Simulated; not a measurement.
# One system, several functionals: BP (zinc blende), {100} plane, cut in the gap of 1.14 Å between B and P layers, slip along 1/2<110> (one of the two unlike <110> directions of this polar plane)

Plane waves (420 eV; r2SCAN 500 eV), PAW. Every level runs on PBE's geometry and lattice, references too; where a level's own lattice differs, its energies carry a bias. One fault in a tilted cell, atoms relaxed along the normal alone, height held. The relaxation kept the symmetry of its start, so a lower minimum of less symmetry isn't excluded. Γ-centred 8×8×2 mesh, Fermi-Dirac smearing of 0.05 eV. No spin-orbit coupling.

```json
[
 {"level": "LDA", "highest fault energy of the shifts 1/6, 1/3, 1/2 and 2/3 (J/m²)": "5.90", "pressure of the bulk reference at PBE's lattice (GPa)": "…", "cost of a single point against PBEsol's (rough)": "0.9"},
 {"level": "PBEsol", "highest fault energy of the shifts 1/6, 1/3, 1/2 and 2/3 (J/m²)": "…", "pressure of the bulk reference at PBE's lattice (GPa)": "-3.1", "cost of a single point against PBEsol's (rough)": "1"},
 {"level": "PBE", "highest fault energy of the shifts 1/6, 1/3, 1/2 and 2/3 (J/m²)": "6.01", "pressure of the bulk reference at PBE's lattice (GPa)": "0.0", "cost of a single point against PBEsol's (rough)": "like PBEsol"},
 {"level": "r2SCAN", "highest fault energy of the shifts 1/6, 1/3, 1/2 and 2/3 (J/m²)": "…", "pressure of the bulk reference at PBE's lattice (GPa)": "-1.3", "cost of a single point against PBEsol's (rough)": "2"}
]
```

Task: Some entries are withheld; supply them.

Result: 
- LDA, pressure of the bulk reference at PBE's lattice (GPa): -6.3
- PBEsol, highest fault energy of the shifts 1/6, 1/3, 1/2 and 2/3 (J/m²): 5.85
- r2SCAN, highest fault energy of the shifts 1/6, 1/3, 1/2 and 2/3 (J/m²): 6.53
